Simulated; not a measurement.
Base system: Pb in the fcc (Cu type) structure (space group Fm-3m, No. 225; a = 5.0400 Å; relaxed with 0.1 eV smearing). Axes: x, y, z lie along the cube axes.

(Cell as relaxed with PBE.)

Levels (PAW): PBE (420 eV, no SOC); PBEsol (420 eV, no spin-orbit coupling).

Each level relaxes its own structure.

```csv
base,PBE,PBEsol
volume per atom,32.01 Å³,30.03 Å³
lattice parameter a,5.040 Å,4.934 Å
band gap,zero,zero
```

Perturbation: the cell is stretched by 2.87 % along x with no lateral relaxation, atoms relaxed at fixed cell.

```tsv
quantity	PBE	PBEsol
pressure (mean of the normal stresses, compression positive)	-1.0 GPa	[?]
energy relative to the base (free energy F)	+3.6 meV/atom	[?]
shortest interatomic distance	3.564 Å	[?]
```

Q: Given the PBE results, estimate those of PBEsol.

A: 
- pressure (mean of the normal stresses, compression positive), PBEsol: -1.2 GPa
- energy relative to the base (free energy F), PBEsol: +4.1 meV/atom
- shortest interatomic distance, PBEsol: 3.489 Å

PBE's pressure lies 0.2 GPa above PBEsol's; PBE's energy relative to the base lies 0.5 meV/atom below PBEsol's; PBE's shortest interatomic distance lies 0.075 Å above PBEsol's (2.1 %). Neither level is exact; PBEsol is the comparison here, not a measurement.

The cells carry an imposed strain or load. Whether these cells are dynamically stable was not tested.
